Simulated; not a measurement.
## Effect of uniaxial strain ε_yy = −0.23 % on K

Consider K in the bcc (W type) structure (space group Im-3m, No. 229; a = 5.2881 Å; relaxed with 0.1 eV smearing). Axes: x, y, z lie along the cube axes.

It is then changed as follows: uniaxial strain ε_yy = −0.23 %, all other strain components held at zero; the atoms relax in the strained cell.

Method: PBE (plane waves to 420 eV, PAW, scalar-relativistic without spin-orbit coupling). Settings: 18×18×18 k-points, 0.1 eV Fermi–Dirac smearing.

The volume per atom falls by 0.17 Å³, from 73.94 Å³ to 73.77 Å³ and the energy is nearly the same. The pressure (mean of the normal stresses, compression positive) remains 0.0 GPa and the band gap is still zero. The stress (xx, yy, zz, yz, xz, xy; compression positive) is (0.0, 0.0, 0.0, 0.0, 0.0, 0.0) GPa.

Whether these cells are dynamically stable was not tested.

The program is a code for electronic structure.
